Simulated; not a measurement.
The reference is TlBiS2 (space group R-3m, No. 166; a = 4.157 Å, c = 22.334 Å (hexagonal axes)).

Level of theory: Kohn–Sham DFT with the PBE functional, run with PAW and 420 eV plane waves, spin-orbit coupling left out.

For the base:

| Quantity | Value |
|---|---|
| Pressure | 0.0 kbar |
| Width of the top valence band | 1.72 eV |

It is then changed as follows: the cell is scaled by 1.0120 in all directions; the atoms relax in the strained cell.

Problem. What happens to the pressure and width of the top valence band?

Solution. The pressure (mean of the normal stresses, compression positive) goes from zero to -13.4 kbar; the width of the top valence band shrinks by 0.23 eV to 1.49 eV.

With Bi and Tl present, leaving out spin-orbit coupling can change the band edges. The levels and masses belong to the bands next to the band gap. No phonon test of stability was made.
